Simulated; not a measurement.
What biaxial strain +3.71 %, plane normal [111], relaxed out of plane does to Cu3N

The reference is Cu$_{3}$N (space group Pm-3m, No. 221; a = 3.787 Å). Axes: x, y, z lie along the cube axes.

Now apply this change: tensile biaxial strain of 3.71 % in the plane normal to [111], as in epitaxy on a mismatched substrate; the out-of-plane cell vector and the atoms relax.

Method: r2SCAN/PAW, scalar-relativistic without spin-orbit coupling. k-mesh 9×9×9 (Γ-centred); smearing 0.05 eV (Fermi–Dirac).

```tsv
quantity	base	changed	shift
volume per atom	13.58 Å³	13.81 Å³	+0.23 Å³
space group	Pm-3m (No. 221)	R-3m (No. 166)	–
shortest interatomic distance	3.578 bohr	3.605 bohr	+0.027 bohr
energy relative to the base (free energy F)	0 meV/atom	+11 meV/atom	+11 meV/atom
pressure (mean of the normal stresses, compression positive)	0.0 GPa	-2.2 GPa	-2.2 GPa
band gap	0.23 eV	zero	–
valley order (the lowest conduction-band minima on the path, energy above the VBM, named in the base's zone)	M along ⟨110⟩ 0.23 eV; Γ 1.21 eV	M along [110] 0.04 eV; R along [111] 0.40 eV; Γ 0.85 eV; X along [100] 1.47 eV	–
out-of-plane strain (rough)	–	-5.45 %	–
mean in-plane stress (compression positive) (rough)	–	-3.3 GPa	–
```

Cost of the whole job for the changed cell (relaxation, final SCF and bands): around 3 core-minutes (rough).

Without a gap, meshes like the base's 9×9×9 leave anisotropic stresses uncertain by several tenths of a GPa, and small strain energies with them. Whether these cells are dynamically stable was not tested. The final runs are not spin-polarised. Gaps under 0.05 eV, about the width of the smearing, are given as zero. The zero or small gap of Cu3N can change with the level of theory.
